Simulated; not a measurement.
A relaxed cell of amorphous IGZO (In6Ga12Zn6O33) (5.63 g/cm³) is scaled in volume and its atoms relax again. All values below come from PBE, scalar-relativistic without spin-orbit coupling (plane waves to 420 eV, PAW). Sampling: the zone centre alone; Fermi-Dirac width 0.02 eV; no spin polarisation.

Preparation: random packing, a CHGNet melt and quench, and a DFT relaxation. O atoms were pushed apart under 1.9 Å during the dynamics, to hinder bonds among them. It is the lowest in DFT energy of 2 quenches. It is a model cell: composition and starting density were chosen by hand, and all elements were melted together. No dispersion term was used. Its density started from a set value of 5.59 and ended at 5.63 g/cm³. The simulated quench (nominally 170 K/ps over its main leg) is rapid and tends to freeze in more defects than a deposited or slowly cooled glass has. Values belong to this one cell and scatter from quench to quench. The volume was free in the relaxation, at fixed shape. Stress components on the final sampling reach 3.4 GPa.

Neighbours within In-In 3.12 Å, In-Ga 2.90 Å, In-Zn 2.90 Å, In-O 2.62 Å, Ga-Ga 2.68 Å, Ga-Zn 2.68 Å, Ga-O 2.46 Å, Zn-Zn 2.68 Å, Zn-O 2.58 Å, O-O 1.58 Å count as bonded. Two cations that share two anions don't count as bonded, nor two that share one unless they lie closer than In-In 3.04 Å, In-Ga 2.82 Å, In-Zn 2.82 Å, Ga-Ga 2.61 Å, Ga-Zn 2.61 Å, Zn-Zn 2.61 Å.

Unscaled, the mean coordination (metal atoms count anions alone where O, N, F or Cl are present) is In 5.50, Ga 4.58, Zn 4.50, O 3.48.

Question: Give density, energy change, pressure and coordination after the volume is changed by -9 % and by +6 %, each from the unscaled cell.

Answer: 
```json
[
 {"volume change": "-9 %", "density (g/cm3)": "6.19", "energy change (meV/atom)": "+35", "pressure (GPa)": "11.0", "coordination In": "5.83", "coordination Ga": "4.67", "coordination Zn": "4.67", "coordination O": "3.61"},
 {"volume change": "+6 %", "density (g/cm3)": "5.31", "energy change (meV/atom)": "+12", "pressure (GPa)": "-5.0", "coordination In": "5.17", "coordination Ga": "4.58", "coordination Zn": "4.33", "coordination O": "3.39"}
]
```
